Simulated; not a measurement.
Worked example: self-consistent single point of Cs2AgBiBr6 (Fm-3m, 10 atoms in the cell) in the unnamed code.

Level of theory: PBE, PAW files (plane waves; the unnamed code).

```yaml
crystal:
  lattice:
    - [0.00000, 5.77919, 5.77919]
    - [5.77919, 0.00000, 5.77919]
    - [5.77919, 5.77919, 0.00000]
  atoms:
    - { symbol: Cs, position: [0.75000, 0.75000, 0.75000] }
    - { symbol: Cs, position: [0.25000, 0.25000, 0.25000] }
    - { symbol: Ag, position: [0.50000, 0.50000, 0.50000] }
    - { symbol: Bi, position: [0.00000, 0.00000, 0.00000] }
    - { symbol: Br, position: [0.74919, 0.25081, 0.25081] }
    - { symbol: Br, position: [0.25081, 0.74919, 0.74919] }
    - { symbol: Br, position: [0.25081, 0.74919, 0.25081] }
    - { symbol: Br, position: [0.74919, 0.25081, 0.74919] }
    - { symbol: Br, position: [0.25081, 0.25081, 0.74919] }
    - { symbol: Br, position: [0.74919, 0.74919, 0.25081] }
```

Reference input (self-consistent single point, DFT, HSE06, plane waves, PAW files made with PBE): basis.ecutwfc = 420 eV; kpoints.mp_grid.grid = 2 2 2; hamiltonian.xc = hse06; hamiltonian.pseudopotentials = {kind: paw} (the program's default PAW files); scf.occupations.method = fermi_dirac; scf.occupations.width = 0.05 eV. This run's input differs from it in these lines:

Unnamed-code input:
```diff
@@ -21,3 +21,3 @@
 hamiltonian:
-  xc: hse06
+  xc: pbe
   pseudopotentials: { paw: { folder: ./paw }, kind: paw }
```

Output, abridged:

```
SCF iter   1: F=—  HF=-48044.542592 eV  |F-HF|=—  |Δ(HF+E_count)|=         —  Δρ=2.80e-2  dr2=6.07e0  ethr=3.10e-3  ⟨swp⟩=9.3  Hψ=768  notcnv=0
all-band conjugate gradients solve this SCF's bands
preconditioner: auto → Resta (q_TF=auto, 2.156 Å⁻¹)
SCF iter   2: F=—  HF=-48042.745891 eV  |F-HF|=—  |Δ(HF+E_count)|=    1.80e0  Δρ=1.15e-2  dr2=1.33e0  ethr=3.10e-3  ⟨swp⟩=3.0  Hψ=372  notcnv=0  defer=12
   [... lines left out ...]
SCF iter   6: F=—  HF=-48042.113371 eV  |F-HF|=—  |Δ(HF+E_count)|=   4.09e-4  Δρ=1.16e-4  dr2=7.39e-5  ethr=2.41e-6  ⟨swp⟩=2.0  Hψ=307  notcnv=0  defer=17
SCF iter   7: F=—  HF=-48042.113410 eV  |F-HF|=—  |Δ(HF+E_count)|=   3.94e-5  Δρ=5.24e-5  dr2=1.15e-5  ethr=7.86e-8  ⟨swp⟩=2.0  Hψ=287  notcnv=0  defer=17
SCF iter   8: F=—  HF=-48042.113413 eV  |F-HF|=—  |Δ(HF+E_count)|=   2.96e-6  Δρ=1.02e-5  dr2=5.66e-7  ethr=1.23e-8  ⟨swp⟩=2.0  Hψ=292  notcnv=0  defer=17
SCF iter   9: F=-48042.113414 eV  HF=-48042.113414 eV  |F-HF|=3.98e-9  |Δ(HF+E_count)|=   6.37e-7  Δρ=2.28e-6  dr2=2.65e-8  ethr=1.06e-10  ⟨swp⟩=17.0  Hψ=961  notcnv=0
SCF 1 converged in 9 iterations: F = -48042.113414 eV  dr2 = 2.65e-8
Free energy (F): -48042.113414 eV
Internal energy: -48042.113412 eV  (E = F + TS)
E sigma→0 (E₀):  -48042.113413 eV
Entropy (-TS):   -0.000002 eV (-0.000 meV/atom)
Fermi energy:    4.021021 eV
--- Forces (eV/Å), atoms counted from 1 ---
  atom   1  Cs     0.00000000     0.00000000     0.00000000
  atom   2  Cs    -0.00000000    -0.00000000     0.00000000
  atom   3  Ag    -0.00000000    -0.00000000    -0.00000000
  atom   4  Bi    -0.00000000    -0.00000000    -0.00000000
  atom   5  Br    -0.07112831    -0.00000000     0.00000000
  atom   6  Br     0.07112831     0.00000000     0.00000000
  atom   7  Br     0.00000000    -0.07112831     0.00000000
  atom   8  Br    -0.00000000     0.07112831    -0.00000000
  atom   9  Br    -0.00000000    -0.00000000    -0.07112831
  atom  10  Br     0.00000000     0.00000000     0.07112831
--- Stress (GPa, compression-positive) ---
       -0.235717      -0.000000       0.000000
        0.000000      -0.235717      -0.000000
       -0.000000       0.000000      -0.235717
  P = ⅓ Tr σ = -0.2357 GPa (-2.357 kbar)
  The stress holds the Pulay correction. Without it, at fixed plane waves, as pw.x and ABINIT print it: P = -0.2442 GPa
```

The run converged in 9 iterations. Against the reference run the pressure goes from -0.78 to -0.24 GPa, the largest force goes from 0.252 to 0.071 eV/Å and the gap on the mesh goes from 2.245 to 1.331 eV.

The starting cell comes from a database of computed structures (which also holds hypothetical and non-ambient phases and stackings), without a prior relaxation at this level. Its lattice was rescaled by a random factor within 2.5 % of one. Spin-orbit coupling is off. The unnamed code's pressure includes its estimate of the finite-basis (Pulay) stress.
